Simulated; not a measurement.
The parent structure is TaC in the rock salt structure (space group Fm-3m, No. 225; a = 4.462 Å). Axes: x, y, z lie along the cube axes.

Method: r2SCAN, no spin-orbit coupling.

Strains are applied to the cell and any free atomic positions relax; under biaxial strain the out-of-plane vector relaxes too.

One change was made to it. Results:

The energy rises by 2.9 meV/atom; the pressure goes from zero to 5.5 GPa.

### Question
What was done to the base?
(A) biaxial strain +0.29 %, plane normal [001], relaxed out of plane
(B) uniaxial strain ε_yy = −0.30 %
(C) isotropic strain −0.52 %

### Answer
C, isotropic strain −0.52 %. For comparison, the energy relative to the base in the other runs: uniaxial strain ε_yy = −0.30 % gives +0.2 meV/atom; biaxial strain +0.29 %, plane normal [001], relaxed out of plane gives +0.5 meV/atom.

Without a gap, meshes like the base's 18×18×18 leave anisotropic stresses uncertain by several tenths of a GPa, and small strain energies with them. Whether these cells are dynamically stable was not tested. The final runs are not spin-polarised. An odd electron count without spin: TaC.
